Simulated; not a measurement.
The parent structure is Ru in the hcp (Mg type) structure (space group P6_3/mmc, No. 194; a = 2.691 Å, c = 4.249 Å; relaxed with 0.1 eV smearing). Axes: x lies along a and z along c of the hexagonal cell.

Computed with an electronic-structure code, PBEsol, PAW, cutoff 420 eV, no spin-orbit coupling, earlier PAW set.

Base values:

```
Property    Value
--------  -------
Pressure  0.0 GPa
```

Now apply this change: uniaxial strain ε_xx = +0.82 %, all other strain components held at zero, atoms relaxed at fixed cell.

What happens to the energy relative to the base and pressure?

The energy increases by 1.7 meV/atom; the pressure (mean of the normal stresses, compression positive) goes from zero to -2.7 GPa.

Stability against distortions was not tested. All final runs are without spin polarisation.
